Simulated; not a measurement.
**Response to strain in ZrN**

The parent structure is ZrN in the rock salt structure (space group Fm-3m, No. 225; a = 4.5864 Å; relaxed with 0.1 eV smearing). Axes: x, y, z lie along the cube axes.

Strains are applied to the cell and any free atomic positions relax; under biaxial strain the out-of-plane vector relaxes too; under stress the whole cell relaxes.

All numbers come from plane-wave PAW DFT at the r2SCAN level (unnamed code 500 eV), scalar-relativistic without spin-orbit coupling.

Notes on the quantities. energy relative to the base: free energy F; pressure: mean of the normal stresses, compression positive.

```json
[
 {"case": "base", "volume per atom": "12.06 Å³", "energy relative to the base": "0 meV/atom", "pressure": "0.0 GPa"},
 {"case": "biaxial strain −1.04 %, plane normal [001], relaxed out of plane", "volume per atom": "(withheld)", "energy relative to the base": "(withheld)", "pressure": "(withheld)"},
 {"case": "biaxial strain +1.87 %, plane normal [001], relaxed out of plane", "volume per atom": "12.42 Å³", "energy relative to the base": "+15 meV/atom", "pressure": "-6.9 GPa"},
 {"case": "isotropic strain +0.53 %", "volume per atom": "12.25 Å³", "energy relative to the base": "+2.5 meV/atom", "pressure": "-4.0 GPa"},
 {"case": "uniaxial strain ε_yy = −0.88 %", "volume per atom": "11.95 Å³", "energy relative to the base": "+1.7 meV/atom", "pressure": "2.4 GPa"},
 {"case": "uniaxial strain ε_zz = −0.78 %", "volume per atom": "11.97 Å³", "energy relative to the base": "+1.3 meV/atom", "pressure": "2.1 GPa"},
 {"case": "uniaxial stress, 8 GPa compression along x", "volume per atom": "11.95 Å³", "energy relative to the base": "+4.2 meV/atom", "pressure": "–"},
 {"case": "tensor shear ε_xz = −0.15 %", "volume per atom": "12.06 Å³", "energy relative to the base": "0.0 meV/atom", "pressure": "0.0 GPa"},
 {"case": "tensor shear ε_xy = −3.91 %", "volume per atom": "12.04 Å³", "energy relative to the base": "+30 meV/atom", "pressure": "0.4 GPa"},
 {"case": "tensor shear ε_yz = +1.47 %", "volume per atom": "12.06 Å³", "energy relative to the base": "+4.2 meV/atom", "pressure": "0.1 GPa"}
]
```

Question: What belongs in the blanks?

Answer: 
- biaxial strain −1.04 %, plane normal [001], relaxed out of plane, volume per atom: 11.86 Å³
- biaxial strain −1.04 %, plane normal [001], relaxed out of plane, energy relative to the base: +5.3 meV/atom
- biaxial strain −1.04 %, plane normal [001], relaxed out of plane, pressure: 4.6 GPa

Beyond what the load breaks, stability against distortions was not tested. All final runs are without spin polarisation. An odd electron count without spin: ZrN.
